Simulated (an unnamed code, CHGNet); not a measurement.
For 1T (CdI2-type) CaI₂, the machine-learned potential CHGNet-r²SCAN (trained on r²SCAN data) gives:

```
Quantity                          Value
------------------------------  -------
equilibrium lattice constant a  4.612 Å
c axis length                   7.156 Å
```

Q: What does HSE06 (PAW; the unnamed code) give for the same quantities?

A: 
- lattice constant a: 4.538 Å (decreases by 1.6 %)
- lattice parameter c: 7.674 Å (rises by 7.2 %)

Changes are worked out from the printed values.

Unless a cell is named, each level is at its own relaxed cell (CHGNet-r²SCAN 43.94, HSE06 45.62 Å³/atom).

Caveats: the cell comes from a level without a dispersion term, which matters for the spacing of layers, chains or molecules (HSE06). The unnamed code's density-functional and Hartree–Fock values are scalar-relativistic unless marked +SOC, with PAW data made under PBE.
